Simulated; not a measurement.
An input for Zr-slab alone, frozen as in the stack:

Input:
```yaml
crystal:
  lattice:
    - [3.153981838, 0.0, 0.0]
    - [-1.576990919, 2.731428395, 0.0]
    - [0.0, 0.0, 31.7]
  atoms:
    - { symbol: Zr, position: [0.0, 0.0, 0.463404182] }
    - { symbol: Zr, position: [0.333333333, 0.666666667, 0.545625105] }
    - { symbol: Zr, position: [0.0, 0.0, 0.629950456] }
    - { symbol: Zr, position: [0.333333333, 0.666666667, 0.708364084] }
  symmetry: { detect: true }
basis:
  ecutwfc: 420
  ecutrho_ratio: 4
  xc_grid: 2
kpoints:
  mp_grid: { grid: [15, 15, 1] }
hamiltonian:
  xc: pbe
  dispersion: none
  pseudopotentials: { kind: paw }
scf:
  n_extra_bands: 15
  occupations: { method: fermi_dirac, width: 0.05 }
output:
  forces: true
  eigenvalues: true
efield:
  axis: 3
  dipole_correction: true
```

Calculation: PBE (plane waves to 420 eV, PAW). Scalar-relativistic, without spin–orbit coupling. Its k-point mesh 15×15×1, Fermi–Dirac width 0.05 eV. A dipole correction is on.

### Question
What does the end of the output print (band table and long remarks left out, numbers rounded to eight decimals)?

### Answer
```
SCF converged after 8 iterations
Free energy (F): -16733.512891 eV
Harris-Foulkes:  -16733.512891 eV  (|F-HF|=2.42e-8)
Internal energy: -16733.452118 eV  (E = F + TS)
E sigma→0 (E₀):  -16733.482505 eV
Entropy (-TS):   -0.060773 eV (-15.193 meV/atom)
Fermi energy:    2.038723 eV
Dipole field:    D = -0.000206 V/Å  (p = -0.000310 e·Å, saw-weighted, corrected)
Work function:   Φ+ = 4.2317 eV   Φ− = 4.2252 eV
Levels:          The Fermi level and band energies are counted from a zero that moves with the ramp; work functions are not
--- Per-component energies (eV) ---
  E_band       = -956.890704
  E_kinetic    = 1330.337162
  E_local      = -61381.549581  (includes V_loc(G=0)·N_el)
  E_nonlocal   = 324.227193
  E_hartree    = 29926.908199
  E_xc         = -644.448831
  E_vxc        = -760.808784  (∫ρ·V_xc dr)
  E_paw        = -11817.009706  (= ΣΔE_a)
  E_vpaw       = -322.899190  (= ΣTr[D̂ρ^β])
  E_aug_tail   = 0.000100  (compensation charges beyond the density's cutoff)
  E_efield     = 0.000000  (sawtooth field / dipole correction)
  E_vefield    = 0.000298  (∫n·V_field dr)
  E_ewald      = 25528.083346
  E_smearing   = -0.060773  (= −TS)
  E_closure    = 0.000000  (closes the sum)
  Σ components = -16733.512891   (vs F -16733.512891, Δ=0.00e0)
--- Forces (eV/Å), atoms counted from 1 ---
  atom   1  Zr     0.00000000     0.00000000     0.31173173
  atom   2  Zr    0.00000000    0.00000000    -0.39189826
  atom   3  Zr     0.00000000     0.00000000     0.02447744
  atom   4  Zr     0.00000000    0.00000000     0.05570482
  max |Σ_I F_I| component: 1.57e-5 eV/Å
```

Cost: about 21 core-seconds (a rough figure).
